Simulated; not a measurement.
# KNbO3 under a change: pressure −2 GPa

The reference is KNbO3 (space group P4mm, No. 99; a = 3.9753 Å, c = 4.1075 Å).

It is then changed as follows: a negative pressure, −2 GPa.

Computed with plane-wave PAW DFT at the r2SCAN level (unnamed code 500 eV), no SOC. k-mesh 8×8×8 (Γ-centred); smearing 0.05 eV (Fermi–Dirac).

The volume per atom goes up by 0.26 Å³ to 13.24 Å³ and the density drops by 0.090 g/cm³ to 4.52 g/cm³. The lattice parameter a increases by 0.0073 Å, from 3.975 Å to 3.983 Å and the c/a ratio goes up by 0.015 to 1.048. The shortest interatomic distance falls by 0.012 Å to 1.833 Å and the enthalpy H = E + PV relative to the base's energy amounts to -0.16 eV/atom. The band gap drops by 0.01 eV (2.00 eV → 1.99 eV) and the gap character is still indirect, A → Γ. The mean gap deformation potential ΔEg/Δln V is -0.5 eV.

Final structure:

```
CELL_PARAMETERS angstrom
      3.98269     0.00000     0.00000
      0.00000     3.98269     0.00000
      0.00000     0.00000     4.17364
ATOMIC_POSITIONS crystal
  Nb 0.50000 0.50000 0.45656
  K  0.00000 0.00000 0.93893
  O  0.50000 0.50000 0.89572
  O  0.50000 0.00000 0.40739
  O  0.00000 0.50000 0.40739
```

Load acts through the strain it causes; cell and atoms are relaxed under it. Whether these cells are dynamically stable was not tested. This is not the structure that KNbO3 has at room temperature and ambient pressure.
